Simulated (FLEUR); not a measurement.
**Short convergence ladders for a (001) slab of TiSe2 (cut from a parent of space group no. 164; 3 atoms in the cell)**

```yaml
crystal:
  lattice:
    - [3.52938, 0.00000, 0.00000]
    - [-1.76469, 3.05653, 0.00000]
    - [0.00000, 0.00000, 17.05589]
  atoms:
    - { symbol: Ti, position: [0.00000, 0.00000, 0.50000] }
    - { symbol: Se, position: [0.33333, 0.66667, 0.58959] }
    - { symbol: Se, position: [0.66667, 0.33333, 0.41041] }
```

Base method: PBE, all-electron FLAPW (FLEUR, film geometry), scalar-relativistic valence in FLEUR.

Base settings: Kmax = 3.7 1/bohr; GmaxXC = 14.8 1/bohr; xcFunctional = pbe; jspins = 1; l_soc = F; mode = hist; fermiSmearingEnergy = 0.00367493 Htr; mesh (inpgen div1-3) = 5 5 1; inpgen gamma flag = false; Gmax = 14.8 1/bohr.

Core times come from one kind of shared machine, to one figure; runs under 30 s give none.

**The k-point mesh**

Moved along: kpt_gamma.

Only quantities that move along the ladder and can be compared are tabulated.

```tsv
kpt_div	free energy less the last step's (meV/atom)	largest difference of a force vector from the last step's (eV/Å)	core time / last (rough)
2 2 1	417.41	0.234	0.2
4 4 1	25.26	0.126	0.2
5 5 1	6.46	0.047	0.2
7 7 1	-0.64	0.001	0.2
9 9 1	-1.42	0.004	0.2
13 13 1	-0.13	0.001	0.3
17 17 1	0.26	0.000	0.4
20 20 1	0.09	0.000	0.6
28 28 1	0.00	0.000	1
```

Coarsest kpt_div that holds the forces within 0.005 eV/Å of the last step, with all finer ones: 7 7 1, at about 0.2 of the last step's time; the step before is off by 0.047 eV/Å.

Coarsest kpt_div that holds the free energy within 5 meV/atom of the last step, with all finer ones: 7 7 1, at about 0.2 of the last step's time; the step before is off by 6.5 meV/atom.

**The setting dVac**

Moved along: dTilda.

The mesh stays at the base's, so the ladder's end is converged at best in this setting alone.

Only quantities that move along the ladder and can be compared are tabulated.

| dVac | free energy less the last step's (meV/atom) | largest difference of a force vector from the last step's (eV/Å) | core time / last (rough) |
|---|---|---|---|
| 11.05 bohr | -4.08 | 0.018 | 1.0 |
| 12.05 bohr | -5.28 | 0.006 | 0.6 |
| 12.55 bohr | -4.46 | 0.004 | 0.7 |
| 13.55 bohr | -3.47 | 0.003 | 0.8 |
| 14.55 bohr | -0.06 | 0.001 | 0.9 |
| 16.55 bohr | 0.00 | 0.000 | 1 |

Coarsest dVac that holds the forces within 0.01 eV/Å of the last step, with all finer ones: 12.05 bohr; the step before is off by 0.018 eV/Å.

Coarsest dVac that holds the free energy within 0.5 meV/atom of the last step, with all finer ones: 14.55 bohr; the step before is off by 3.5 meV/atom.

On the base run: the starting cell has typed, rounded lattice constants, without a prior relaxation at this level. The slab is cut from that crystal, and its faces are unrelaxed. Its lattice was rescaled by up to half a per cent. Spin polarisation is off, so a magnetic state, if there is one, cannot be reached. Values depend on the basis (sphere radii, cutoffs, local orbitals), which need not be converged.
